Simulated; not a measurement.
Unnamed-code run on SrGaGe (P3m1, 3 atoms in the cell): self-consistent single point.

Method of the run: PBEsol, default PAW files made with PBE (plane waves; the unnamed code).

The change in words: lattice scaled by 0.98; kpoints.mp_grid.grid: 9 9 7 → 6 6 5; scf.occupations.width: 0.1 eV → 0.05 eV. Reference geometry:
```xyz
3
Lattice="4.2566 0.0000 0.0000 -2.1283 3.6863 0.0000 0.0000 0.0000 4.6976" Properties=species:S:1:pos:R:3 pbc="T T T"
Sr     0.0000     0.0000     0.0500
Ga     0.0000     2.4576     2.3488
Ge     2.1283     1.2288     2.3488
```

Reference input (self-consistent single point, DFT, PBEsol, plane waves, default PAW files made with PBE): basis.ecutwfc = 420 eV; kpoints.mp_grid.grid = 9 9 7; hamiltonian.xc = pbesol; hamiltonian.pseudopotentials = {kind: paw} (the program's default PAW files); scf.occupations.method = gaussian; scf.occupations.width = 0.1 eV. This run's input differs from it in these lines:

Unnamed-code input:
```diff
@@ -2,5 +2,5 @@
   lattice:
-    - [4.256602, 0.000000, 0.000000]
-    - [-2.128301, 3.686326, 0.000000]
-    - [0.000000, 0.000000, 4.697555]
+    - [4.171470, 0.000000, 0.000000]
+    - [-2.085735, 3.612599, 0.000000]
+    - [0.000000, 0.000000, 4.603604]
   atoms:
@@ -12,3 +12,3 @@
 kpoints:
-  mp_grid: { grid: [9, 9, 7] }
+  mp_grid: { grid: [6, 6, 5] }
 hamiltonian:
@@ -17,3 +17,3 @@
 scf:
-  occupations: { method: gaussian, width: 0.1 eV }
+  occupations: { method: gaussian, width: 0.05 eV }
 output:
```

Output, abridged:

```
SCF iter   1: F=—  HF=-11490.554922 eV  |F-HF|=—  |Δ(HF+E_count)|=         —  Δρ=3.33e-3  dr2=1.19e-2  ethr=1.77e-3  ⟨swp⟩=6.9  Hψ=3171  notcnv=0
all-band conjugate gradients solve this SCF's bands
preconditioner: auto → Kerker (q_TF=auto, 2.457 Å⁻¹)
SCF iter   2: F=—  HF=-11490.552209 eV  |F-HF|=—  |Δ(HF+E_count)|=   2.71e-3  Δρ=1.98e-3  dr2=6.37e-3  ethr=3.22e-5  ⟨swp⟩=2.3  Hψ=1203  notcnv=0
   [... lines left out ...]
SCF iter   5: F=—  HF=-11490.550411 eV  |F-HF|=—  |Δ(HF+E_count)|=   2.62e-6  Δρ=1.30e-4  dr2=2.25e-5  ethr=1.64e-7  ⟨swp⟩=2.1  Hψ=1060  notcnv=0  defer=2
SCF iter   6: F=—  HF=-11490.550403 eV  |F-HF|=—  |Δ(HF+E_count)|=   7.92e-6  Δρ=5.44e-5  dr2=5.00e-6  ethr=6.09e-8  ⟨swp⟩=2.0  Hψ=1089  notcnv=0  defer=2
SCF iter   7: F=—  HF=-11490.550401 eV  |F-HF|=—  |Δ(HF+E_count)|=   1.63e-6  Δρ=2.18e-5  dr2=4.06e-7  ethr=1.35e-8  ⟨swp⟩=2.0  Hψ=1089  notcnv=0  defer=2
SCF iter   8: F=-11490.550401 eV  HF=-11490.550401 eV  |F-HF|=6.71e-9  |Δ(HF+E_count)|=   1.51e-8  Δρ=4.16e-6  dr2=1.64e-8  ethr=2.70e-10  ⟨swp⟩=7.5  Hψ=3136  notcnv=0
SCF 1 converged in 8 iterations: F = -11490.550401 eV  dr2 = 1.64e-8
Free energy (F): -11490.550401 eV
Internal energy: -11490.545326 eV  (E = F + TS)
E sigma→0 (E₀):  -11490.547863 eV
Entropy (-TS):   -0.005075 eV (-1.692 meV/atom)
Fermi energy:    9.724355 eV
--- Forces (eV/Å), atoms counted from 1 ---
  atom   1  Sr     0.00000000     0.00000000    -0.20388718
  atom   2  Ga     0.00000000     0.00000000     0.09297378
  atom   3  Ge     0.00000000     0.00000000     0.11089923
--- Stress (GPa, compression-positive) ---
        4.135122       0.000000       0.000000
       -0.000000       4.135122       0.000000
       -0.000000       0.000000       0.583001
  P = ⅓ Tr σ = 2.9511 GPa (29.511 kbar)
  The stress holds the Pulay correction. Without it, at fixed plane waves, as pw.x and ABINIT print it: P = 2.9290 GPa
```

The run converged in 8 iterations. Against the reference run the free energy goes up by 14.8 meV/atom, the pressure goes from -0.69 to 2.95 GPa and the largest force goes from 0.180 to 0.204 eV/Å.

The starting cell comes from a database of computed structures (which also holds hypothetical and non-ambient phases and stackings), without a prior relaxation at this level. Its lattice was rescaled by up to half a per cent. One atom was moved a little off its site on purpose. For this run, on top of that: lattice scaled by 0.98. The unnamed code's pressure includes its estimate of the finite-basis (Pulay) stress.
